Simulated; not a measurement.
An input for the program (LDA) and the part of its output that reports the quasi-harmonic study. Lengths are of the primitive cell. Dynamical quadrupoles are not included, which affects long acoustic waves in this non-centrosymmetric crystal.

Input:
```yaml
crystal:
  lattice:
    - [0.0, 2.9982697602, 2.9982697602]
    - [2.9982697602, 0.0, 2.9982697602]
    - [2.9982697602, 2.9982697602, 0.0]
  atoms:
    - { symbol: Te, position: [0.25, 0.25, 0.25] }
    - { symbol: Zn, position: [0.0, 0.0, 0.0] }
kpoints:
  mp_grid: { grid: [10, 10, 10] }
hamiltonian:
  xc: lda
  pseudopotentials: { kind: paw }
scf:
  occupations: { method: fixed }
phonons:
  method: dfpt
  qmesh: [5, 5, 5]
  temperatures: { t_max: 1000, t_step: 25 }
  thermal_expansion: {}
checkpoint:
  write: run
```

```
--- Thermal expansion: 10 cells in 3 rounds, 0 GPa ---
  no lower state was reached at cell 4
  without vibrations: a 4.23884, b 4.23884, c 4.23884 Å, V 53.8549 Å³, B 55.49 GPa
  at 0 K: a 4.24392, b 4.24392, c 4.24392 Å, V 54.0487 Å³, B 54.83 GPa
  zero-point expansion: a +0.120, b +0.120, c +0.120, V +0.360 %
      T/K        a/Å        b/Å        c/Å       V/Å³ | expansion of a, b, c, V (1e-6/K)   | that of V in the mean from 25 °C | C_P, C_V (J/mol K of the cell) | B_T, B_S (GPa)
     0.00    4.24392    4.24392    4.24392    54.0487 |    0.00    0.00    0.00    0.00 |   15.29 |     0.000     0.000 |    54.83    54.83
   100.00    4.24441    4.24441    4.24441    54.0677 |    4.53    4.53    4.53   13.60 |   21.24 |    36.497    36.464 |    54.37    54.42
   200.00    4.24709    4.24709    4.24709    54.1702 |    7.40    7.40    7.40   22.21 |   23.65 |    45.946    45.774 |    53.43    53.63
   298.15    4.25039    4.25039    4.25039    54.2963 |    8.27    8.27    8.27   24.81 |       - |    48.284    47.969 |    52.46    52.80
   375.00    4.25315    4.25315    4.25315    54.4024 |    8.65    8.65    8.65   25.96 |   25.44 |    49.094    48.665 |    51.69    52.15
   475.00    4.25692    4.25692    4.25692    54.5471 |    9.03    9.03    9.03   27.10 |   26.12 |    49.705    49.125 |    50.69    51.29
   575.00    4.26084    4.26084    4.26084    54.6978 |    9.36    9.36    9.36   28.08 |   26.71 |    50.110    49.368 |    49.68    50.43
   675.00    4.26489    4.26489    4.26489    54.8542 |    9.67    9.67    9.67   29.00 |   27.27 |    50.425    49.512 |    48.68    49.57
   775.00    4.26908    4.26908    4.26908    55.0160 |    9.97    9.97    9.97   29.91 |   27.80 |    50.699    49.604 |    47.67    48.72
   875.00    4.27341    4.27341    4.27341    55.1833 |   10.28   10.28   10.28   30.84 |   28.32 |    50.957    49.667 |    46.66    47.87
   975.00    4.27787    4.27787    4.27787    55.3564 |   10.60   10.60   10.60   31.79 |   28.85 |    51.211    49.712 |    45.65    47.03
  1000.00    4.27901    4.27901    4.27901    55.4006 |   10.68   10.68   10.68   32.03 |   28.98 |    51.276    49.722 |    45.40    46.82
  the static fit leaves 0.001 meV an atom of the energies and, of the stresses, 0.000 GPa of each cell's largest along a strain (root mean squares over the cells), whose Pulay part it has at -0.009 GPa
  vibrations' free energy: its fit passes through its cells
  the electrons' free energy at temperature is in it; its fit leaves 0.0000 meV an atom at the most
  free energies summed between the sampled wave vectors
  estimated error of the fitted expansion in any direction: up to 0.047e-6/K, at 1000 K, with few degrees of freedom (an estimate, not a bound: it was exceeded on models of known expansion)
  by sums over the sampled wave vectors an expansion of the volume parts by up to 0.41e-6/K
  by a static energy of one degree less an expansion of the volume parts by up to 0.03e-6/K
  band gaps on the cells' k-points are 1.009 to 1.425 eV
```

Warnings of the run: completed_step_reentered, occupations_restored, phonon_interpolation_lacks_quadrupole_term, relax_continuation, seed_accepted, thermal_expansion_settings, resumed_after_interruption.

The crystal is held in this phase throughout; melting and phase transitions are not modelled.

The program is a quantum-chemistry and plane-wave code.
